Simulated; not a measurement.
Results of r²SCAN (plane waves, PAW) for antifluorite K2S.

Numerical settings: plane-wave cutoff 600 eV, 10×10×10 k mesh, finite displacements, scalar-relativistic PAW data made under PBE.

Cell (measured lattice):

Space group Fm-3m (No. 225); a = b = c = 7.3910 Å, α = β = γ = 90.00°

| atom | site | symmetry | x | y | z |
|---|---|---|---|---|---|
| K | 8c | -43m | 0.2500 | 0.2500 | 0.2500 |
| S | 4a | m-3m | 0.0000 | 0.0000 | 0.0000 |
(The calculation used a cell of 3 atoms; values per cell refer to that cell.)

What does this level give for the high-frequency dielectric constant and static dielectric constant?


- high-frequency dielectric constant: 2.91
- static dielectric constant: 5.64

Note: the cell isn't this level's own, so it is under some stress, which shifts stiffness and frequencies.

The result took roughly 15 core-minutes.

The program is a quantum-chemistry and plane-wave code.
